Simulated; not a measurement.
# Response to strain in K3Sb

Consider K$_{3}$Sb (space group P6_3/mmc, No. 194; a = 6.015 Å, c = 10.677 Å). Axes: x lies along a and z along c of the hexagonal cell.

Strains are applied to the cell and any free atomic positions relax.

The values are results of plane-wave PAW DFT at the PBEsol level (unnamed code 420 eV), no spin-orbit coupling, not measurements.

Notes on the quantities. pressure: mean of the normal stresses, compression positive; energy relative to the base: free energy F.

```tsv
change	pressure	electron mass	smallest direct gap	energy relative to the base
base	0.00 GPa	0.091 mₑ along c, 0.13 mₑ across (at Γ)	0.46 eV	0 meV/atom
uniaxial strain ε_zz = +0.75 %	-0.09 GPa	0.090 mₑ along z, 0.12 mₑ across (at Γ)	0.44 eV	+0.2 meV/atom
uniaxial strain ε_zz = +1.50 %	-0.17 GPa	0.089 mₑ along z, 0.12 mₑ across (at Γ)	0.41 eV	+0.8 meV/atom
uniaxial strain ε_zz = +2.25 %	-0.25 GPa	0.088 mₑ along z, 0.12 mₑ across (at Γ)	0.39 eV	+1.8 meV/atom
uniaxial strain ε_zz = +3.00 %	…	…	…	…
```

Fill in the withheld entries from the trend.


- uniaxial strain ε_zz = +3.00 %, pressure: -0.32 GPa
- uniaxial strain ε_zz = +3.00 %, electron mass: 0.086 mₑ along z, 0.11 mₑ across (at Γ)
- uniaxial strain ε_zz = +3.00 %, smallest direct gap: 0.37 eV
- uniaxial strain ε_zz = +3.00 %, energy relative to the base: +3.1 meV/atom

With Sb present, leaving out spin-orbit coupling can change the band edges. Masses are band curvatures over ±0.01 Å⁻¹ around the edge. Stability against distortions was not tested.
